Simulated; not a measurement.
The starting structures come from a database of crystals and need not be the phases stable at ambient conditions.

Inside the gap of an insulator the Bloch states are evanescent, with a wavenumber k + iκ along the transport direction.

```
HgSe
1.0
    4.28008     0.00000     0.00000
    0.00000     9.77003     0.00345
    2.14004    -0.00142     3.70656
Hg Se
3 3
Direct
  0.67871   0.00000   0.00000
  0.00017   0.66666   0.32141
  0.32158   0.33334   0.67859
  0.52671   0.50000   0.00000
  0.00017   0.16667   0.47349
  0.47367   0.83333   0.52651
```

Space group of this cell: P3_221. The cell was relaxed by PBE-D3(BJ); by PBEsol its mean pressure is -1.2 GPa.

Transport runs along the normal of the first two printed cell vectors, the (100) plane of the conventional cell.

The gap is the functional's own. No spin-orbit coupling. Mid-gap values are interpolated on the energy grid.

State the band gap and the smallest decay constant κ at mid-gap according to PBEsol run with an electronic-structure code.

Gap 0.61 eV on a 8×4×8 mesh; κ = 0.129 1/Å, at (0.000, 0.500) of the in-plane reciprocal vectors. At the zone centre, at the nearest computed energy, the slowest state has κ = 0.14 1/Å.
